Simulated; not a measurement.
Start of a relaxation of Ga(P,As,Sb) alloy cell Ga8As4P3Sb (zinc blende start), prepared with a machine-learned potential:

```yaml
crystal:
  lattice:
    - [-0.00906, 5.70736, 5.70765]
    - [5.69683, 0.00147, 5.69713]
    - [5.69830, 5.69830, 0.00000]
  atoms:
    - { symbol: Ga, position: [0.97978, 0.00231, 0.00044] }
    - { symbol: Ga, position: [0.97978, 0.00231, 0.51747] }
    - { symbol: Ga, position: [0.99426, 0.51329, 0.99622] }
    - { symbol: Ga, position: [0.98245, 0.50453, 0.50651] }
    - { symbol: Ga, position: [0.52098, 0.00488, 0.98707] }
    - { symbol: Ga, position: [0.51300, 0.99411, 0.49645] }
    - { symbol: Ga, position: [0.51202, 0.49040, 0.98854] }
    - { symbol: Ga, position: [0.51202, 0.49040, 0.50903] }
    - { symbol: Sb, position: [0.12774, 0.12224, 0.12501] }
    - { symbol: As, position: [0.12922, 0.12566, 0.62256] }
    - { symbol: As, position: [0.12910, 0.62301, 0.12626] }
    - { symbol: As, position: [0.12910, 0.62301, 0.62164] }
    - { symbol: P, position: [0.62271, 0.12691, 0.12710] }
    - { symbol: P, position: [0.62271, 0.12691, 0.62328] }
    - { symbol: As, position: [0.62085, 0.62461, 0.12727] }
    - { symbol: P, position: [0.62428, 0.62542, 0.62515] }
```

All values below come from PBE (plane waves to 420 eV, PAW). Spin–orbit coupling is left out. Its k-point mesh 4×4×4, Fermi–Dirac width 0.01 eV.

Held fixed: nothing of the cell; free forces relaxed under 0.03 eV/Å.

What does it relax into, and how much energy is released?

The energy falls by 0.142 eV, and the end has space group Cm, which the start had and the run cannot lower.

```yaml
crystal:
  lattice:
    - [-0.00163, 5.71698, 5.71936]
    - [5.71409, 0.00127, 5.71646]
    - [5.71536, 5.71536, 0.00000]
  atoms:
    - { symbol: Ga, position: [0.98745, 0.99846, 0.99825] }
    - { symbol: Ga, position: [0.98745, 0.99846, 0.51585] }
    - { symbol: Ga, position: [0.99538, 0.51429, 0.99516] }
    - { symbol: Ga, position: [0.99167, 0.50214, 0.50310] }
    - { symbol: Ga, position: [0.51783, 0.00076, 0.99070] }
    - { symbol: Ga, position: [0.50691, 0.99664, 0.49823] }
    - { symbol: Ga, position: [0.50596, 0.49511, 0.99422] }
    - { symbol: Ga, position: [0.50596, 0.49511, 0.50471] }
    - { symbol: Sb, position: [0.12531, 0.12485, 0.12492] }
    - { symbol: As, position: [0.12463, 0.12470, 0.62533] }
    - { symbol: As, position: [0.12549, 0.62513, 0.12517] }
    - { symbol: As, position: [0.12549, 0.62513, 0.62421] }
    - { symbol: P, position: [0.62516, 0.12461, 0.12464] }
    - { symbol: P, position: [0.62516, 0.12461, 0.62559] }
    - { symbol: As, position: [0.62483, 0.62546, 0.12485] }
    - { symbol: P, position: [0.62531, 0.62457, 0.62506] }
```
